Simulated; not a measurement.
Output of an unnamed-code run (abridged):

```
WARN dft: RAYON_NUM_THREADS=1 ignored (pool sized by the plan → 1); use --threads N
Pseudopotentials: kind: paw
Pseudopotential: Al, paw, valence charge 3
Pseudopotential: Ru, paw, valence charge 16
Crystal: 2 atoms, lattice volume = 26.332 Å³
Basis set: ecut = 420 eV, 485 PW (Γ), exchange–correlation on 40×40×40 points (8 copies of the dense FFT grid, shifted against one another)
Bands: 14, of which v1, the nominal top of the filled ones, is band 10 counted from 1 (9 counted from 0)
Symmetry: 8 space group operations
Space group: P4mm (ITA 99), of the structure as read, at distance tolerance 3.0e-5 Å
k-points: 126 of 1331 (time reversal used)
Initial density: superposition of atomic densities (neutral atoms: chi_scale 0, normalization atom), corrected by the library's trained network
Initial wavefunctions: pseudopotential atomic-orbital guess
Eigensolver: davidson
Functional: x = pbe(κ = 0.804, μ = 0.2195149727645171), c = pbe(β = 0.06672455060314922)
SCF iter   1: F=—  HF=-6417.463016 eV  |F-HF|=—  |Δ(HF+E_count)|=         —  Δρ=3.61e-3  dr2=3.65e-3  ethr=1.77e-3  ⟨swp⟩=5.0  Hψ=9231  notcnv=0
all-band conjugate gradients solve this SCF's bands
preconditioner: auto → none
SCF iter   2: F=—  HF=-6417.462365 eV  |F-HF|=—  |Δ(HF+E_count)|=   6.50e-4  Δρ=2.22e-3  dr2=1.61e-3  ethr=1.92e-5  ⟨swp⟩=2.1  Hψ=2981  notcnv=0
SCF iter   3: F=—  HF=-6417.462020 eV  |F-HF|=—  |Δ(HF+E_count)|=   3.45e-4  Δρ=3.06e-4  dr2=1.59e-5  ethr=8.48e-6  ⟨swp⟩=2.1  Hψ=2256  notcnv=0
SCF iter   4: F=—  HF=-6417.461975 eV  |F-HF|=—  |Δ(HF+E_count)|=   4.53e-5  Δρ=9.26e-5  dr2=1.19e-6  ethr=8.39e-8  ⟨swp⟩=2.1  Hψ=2419  notcnv=0
iter 5 did not close the SCF: its close was put off for the readings that it lacked (scf_convergence_deferred on its scf_iter line)
SCF iter   5: F=-6417.461975 eV  HF=-6417.461975 eV  |F-HF|=3.09e-8  |Δ(HF+E_count)|=   2.06e-7  Δρ=1.69e-5  dr2=4.00e-8  ethr=6.29e-9  ⟨swp⟩=2.3  Hψ=2932  notcnv=0
SCF iter   6: F=-6417.461975 eV  HF=-6417.461975 eV  |F-HF|=2.39e-9  |Δ(HF+E_count)|=   1.53e-8  Δρ=4.08e-6  dr2=3.41e-9  ethr=2.11e-10  ⟨swp⟩=2.3  Hψ=6247  notcnv=0
SCF 1 converged in 6 iterations: F = -6417.461975 eV  dr2 = 3.41e-9
SCF converged after 6 iterations
Free energy (F): -6417.461975 eV
Harris-Foulkes:  -6417.461975 eV  (|F-HF|=2.39e-9)
Internal energy: -6417.408281 eV  (E = F + TS)
E sigma→0 (E₀):  -6417.435128 eV
Entropy (-TS):   -0.053694 eV (-26.847 meV/atom)
Fermi energy:    16.445828 eV
--- Per-component energies (eV) ---
  E_band       = -114.215981
  E_kinetic    = 544.277865
  E_local      = -1782.446250  (includes V_loc(G=0)·N_el)
  E_nonlocal   = 354.803681
  E_hartree    = 633.697308
  E_xc         = -232.624001
  E_vxc        = -271.254072  (∫ρ·V_xc dr)
  E_paw        = -3929.333178  (= ΣΔE_a)
  E_vpaw       = -226.992353  (= ΣTr[D̂ρ^β])
  E_aug_tail   = -0.000178  (compensation charges beyond the density's cutoff)
  E_ewald      = -2005.783528
  E_smearing   = -0.053694  (= −TS)
  E_closure    = 0.000000  (closes the sum)
  Σ components = -6417.461975   (vs F -6417.461975, Δ=0.00e0)
--- Forces (eV/Å), atoms counted from 1 ---
  atom   1  Al     0.00000000     0.00000000    -0.41633800
  atom   2  Ru     0.00000000     0.00000000     0.41641744
  max |Σ_I F_I| component: 7.94e-5 eV/Å
--- Stress (GPa, compression-positive) ---
        6.807917       0.000000       0.000000
        0.000000       6.807917       0.000000
        0.000000       0.000000       6.585367
  P = ⅓ Tr σ = 6.7337 GPa (67.337 kbar)
  The stress holds the Pulay correction. Without it, at fixed plane waves, as pw.x and ABINIT print it: P = 6.6636 GPa
--- Band table (eV; the first three rows and the last of 126) ---
  k-point 0: bands = ["-55.3625", "-25.3131", "-25.3131", "-25.3127", "6.6870", "12.7792", "12.7812", "16.6194", "16.6226", "16.6226", "22.6111", "22.6111", "22.6137", "27.4752"]
  k-point 1: bands = ["-55.3611", "-25.3306", "-25.3116", "-25.3116", "6.8473", "12.8360", "12.8376", "16.4237", "16.4237", "16.6393", "21.8716", "22.9298", "22.9298", "27.1142"]
  k-point 2: bands = ["-55.3575", "-25.3785", "-25.3076", "-25.3076", "7.3162", "12.9318", "12.9941", "15.9588", "15.9588", "16.6934", "20.5060", "23.7549", "23.7549", "26.2361"]
  k-point 125: bands = ["-55.3137", "-25.4804", "-25.4801", "-25.4796", "11.6425", "11.7938", "11.7969", "17.7942", "17.7951", "19.3611", "19.8905", "20.8681", "20.8746", "25.2595"]
```

The structure:

```xyz
2
Lattice="2.9750 0.0000 0.0000 0.0000 2.9750 0.0000 0.0000 0.0000 2.9750" Properties=species:S:1:pos:R:3 pbc="T T T"
Al     1.4875     1.4875     1.5375
Ru     0.0000     0.0000     0.0000
```

### Question
What input produced this log?

### Answer
Other spellings and defaults could give the same log, and not every line can be read from it. The input that was run (DFT, PBE, plane waves, default PAW files):

Unnamed-code input:
```yaml
# RuAl
crystal:
  lattice:
    - [2.975050, 0.000000, 0.000000]
    - [0.000000, 2.975050, 0.000000]
    - [0.000000, 0.000000, 2.975050]
  atoms:
    - { symbol: Al, position: [0.500000, 0.500000, 0.516806] }
    - { symbol: Ru, position: [0.000000, 0.000000, 0.000000] }
basis:
  ecutwfc: 420.0
kpoints:
  mp_grid: { grid: [11, 11, 11] }
hamiltonian:
  xc: pbe
  pseudopotentials: { kind: paw }
scf:
  occupations: { method: fermi_dirac, width: 0.1 }
output:
  forces: true
  eigenvalues: true
  stress: true
```

The starting cell has typed, rounded lattice constants, without a prior relaxation at this level. Its lattice was rescaled by up to half a per cent. One atom was moved a little off its site on purpose. Spin polarisation is off. With a pressure of about 7 GPa the cell is away from its equilibrium volume at this level. The unnamed code's pressure includes its estimate of the finite-basis (Pulay) stress.

The unnamed code is an electronic-structure program.
